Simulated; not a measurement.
# Thickness series in NiSi2

Consider NiSi2 (space group Fm-3m, No. 225; a = 5.387 Å; non-magnetic). Axes: x, y, z lie along the cube axes.

Free-standing slabs (3 atoms a layer, stacked Si–Ni–Si, so both faces end in Si) normal to [111] with 15 Å of vacuum; in-plane cell held at bulk.

The values are results of Kohn–Sham DFT with the r2SCAN functional, run with PAW and 500 eV plane waves, scalar-relativistic without spin-orbit coupling, not measurements.

Notes on the quantities. excess energy per area of both faces: slab less bulk energy over the cell's area: twice a surface energy; uncertain by up to 0.2 J/m².

| variant | thickness between the outermost nuclei | excess energy per area of both faces | change of the spacing d23 from its bulk value of 0.778 Å | change of the spacing d12 from its bulk value of 0.778 Å |
|---|---|---|---|---|
| 1 layer | – | – | – | … |
| 2 layers | 4.38 Å | 2.4 J/m² | -11.3 % | -12.7 % |
| 3 layers | 7.51 Å | 2.2 J/m² | -10.1 % | -10.7 % |
| 4 layers | 10.64 Å | 2.3 J/m² | -10.6 % | -9.4 % |
| 5 layers | 13.79 Å | 2.3 J/m² | -10.2 % | -8.6 % |
| 6 layers | 16.89 Å | 2.3 J/m² | -10.7 % | -8.2 % |

### Question
Some entries are withheld; estimate them.

### Answer

- 1 layer, change of the spacing d12 from its bulk value of 0.778 Å: -30.9 %

Slab and bulk use different k-meshes, which limits the precision of the excess energy. Whether these cells are dynamically stable was not tested. Starting moments died away, wholly or in part, for the base; another magnetic solution may exist. The final runs are not spin-polarised.
